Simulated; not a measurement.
Consider this model of molten B₃₀O₄₅. The frame is taken from the liquid, at a set temperature of 2200 K (mean kinetic temperature of the stretch 2280 K), run with the CHGNet potential and a short-range wall. O atoms were pushed apart under 1.9 Å during the dynamics, to hinder bonds among them. The volume is set by the preparation, not predicted. It is a model cell: composition and starting density were chosen by hand, and all elements were melted together. The stretch lasted under a few ps.

```xyz
75
Lattice="9.6779 0.0000 0.0000 0.0000 9.6779 0.0000 0.0000 0.0000 9.6779" Properties=species:S:1:pos:R:3 pbc="T T T"
B      1.1232     2.5110     7.8287
B      3.5715     0.6446     5.3640
B      6.5880     9.0561     6.3487
B      0.9850     6.1892     4.4816
B      7.4810     9.2434     3.9473
B      6.7899     5.0711     1.2221
B      7.7884     6.6395     9.3362
B      6.8654     2.6499     2.0624
B      2.7278     2.0515     0.0230
B      8.4786     3.0199     7.4959
B      2.3681     4.3863     5.0483
B      1.1219     0.7954     5.9609
B      4.6356     2.2628     3.3377
B      3.9434     8.2793     2.1489
B      3.5495     0.7709     1.5209
B      2.9537     5.6122     9.4987
B      1.0575     4.2951     3.0832
B      7.6814     0.9560     8.2494
B      0.6320     6.1717     0.0998
B      8.5198     7.3036     4.9093
B      4.1839     2.8172     6.1010
B      6.3612     6.4375     5.7080
B      5.1135     8.4392     5.0455
B      6.0638     7.3879     1.9920
B      6.2204     4.2663     6.9648
B      4.3790     3.7587     8.7225
B      2.2176     7.3398     1.4896
B      7.2276     8.8726     0.4112
B      9.0217     1.3787     4.0247
B      9.2885     2.8750     2.3564
O      2.4927     0.9166     0.4950
O      7.4730     7.1671     5.8033
O      7.4629     7.8842     9.0250
O      6.8529     5.6888     9.6103
O      8.5999     1.9677     8.4058
O      8.9698     5.8643     9.4073
O      7.9820     0.8255     3.4440
O      3.5863     1.6649     2.6509
O      9.5627     0.7985     5.3155
O      2.0113     3.9000     3.8842
O      2.4943     8.1566     2.6361
O      4.7566     7.1755     2.4048
O      8.2153     8.1590     3.8884
O      4.2183     9.4205     4.4393
O      8.2041     2.4342     1.6636
O      7.4177     4.0018     7.5265
O      2.1987     0.7514     5.2502
O      7.0292     0.5222     7.0862
O      3.2370     6.7335     0.7728
O      5.9702     1.7643     2.5715
O      5.4690     8.4115     6.4292
O      9.6166     2.6206     3.6944
O      4.4078     9.2979     1.5006
O      1.5969     5.3057     9.2889
O      6.5559     9.2952     5.0517
O      2.1493     5.8600     5.0514
O      0.9765     7.2126     0.8060
O      4.0672     5.1350     8.9500
O      3.9889     2.7267     9.6157
O      1.8449     2.8619     8.8235
O      0.7695     3.4843     1.9917
O      2.7644     3.5273     6.0526
O      0.1673     7.2255     5.1187
O      1.3267     1.0922     7.2767
O      7.6293     0.5062     0.0019
O      6.4644     3.9109     1.4077
O      5.1562     7.0364     4.8521
O      0.1399     3.4710     7.1440
O      6.8621     8.6203     1.8071
O      0.2093     5.3040     3.5291
O      4.3293     2.9903     4.5348
O      6.0271     4.9366     5.8657
O      4.1260     1.4797     6.3776
O      4.8932     3.4215     7.3209
O      6.7971     6.1948     2.3397
```

Method: PBE, scalar-relativistic without spin-orbit coupling (plane waves to 420 eV, PAW). Sampling: the zone centre alone; Fermi-Dirac width 0.1 eV; no spin polarisation.

Task: What static pressure (without the ions' kinetic part) does the frame have on this sampling and cutoff?

Result: -0.78 GPa

Task: Which atoms bear the largest forces, and how large is the r.m.s. force component?

Result: B6 (9.85 eV/Å along [0.07, 1.00, -0.03]), B9 (9.35 eV/Å along [0.00, 0.76, -0.64]), O55 (8.68 eV/Å along [0.28, 0.26, -0.92]), O66 (8.09 eV/Å along [-0.20, -0.93, 0.30]), O51 (7.27 eV/Å along [-0.53, -0.07, 0.85]), B22 (7.07 eV/Å along [-0.82, -0.19, -0.54]), B1 (5.99 eV/Å along [-0.41, -0.41, -0.82]), O31 (5.86 eV/Å along [0.24, -0.65, 0.72]). The r.m.s. component is 2.40 eV/Å.
